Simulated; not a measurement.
The crystal is GaN in the rock-salt structure, its high-pressure phase, not the wurtzite ground state.

Tunnelling through a barrier is set by its complex band structure: the current falls as exp(−2κd) with the smallest κ.

Input:

```yaml
crystal:
  lattice:
    - [2.99384, 0.00000, 0.00000]
    - [0.00000, 2.99392, 0.00000]
    - [0.00000, 0.00000, 8.46714]
  atoms:
    - { symbol: Ga, position: [0.75000, 0.75001, 0.12500] }
    - { symbol: Ga, position: [0.25000, 0.25001, 0.37500] }
    - { symbol: Ga, position: [0.25000, 0.24999, 0.87500] }
    - { symbol: Ga, position: [0.75000, 0.74999, 0.62500] }
    - { symbol: N, position: [0.75000, 0.75000, 0.87500] }
    - { symbol: N, position: [0.25000, 0.25000, 0.62500] }
    - { symbol: N, position: [0.25000, 0.25000, 0.12500] }
    - { symbol: N, position: [0.75000, 0.75000, 0.37500] }
```

The cell was relaxed by PBE-D3(BJ); by r2SCAN it stands under a pressure of -2.8 GPa.

Transport runs along the normal of the first two printed cell vectors, the (100) plane of the conventional cell.

The gap is the functional's own. No spin-orbit coupling. Mid-gap values are those at the computed energy nearest the middle.

Problem. Predict the band gap and the smallest decay constant κ at mid-gap from r2SCAN.

Solution. Gap 1.11 eV on a 10×10×4 mesh; κ = 0.162 1/Å, at (0.500, 0.500) of the in-plane reciprocal vectors. At the zone centre the slowest state has κ = 0.19 1/Å.
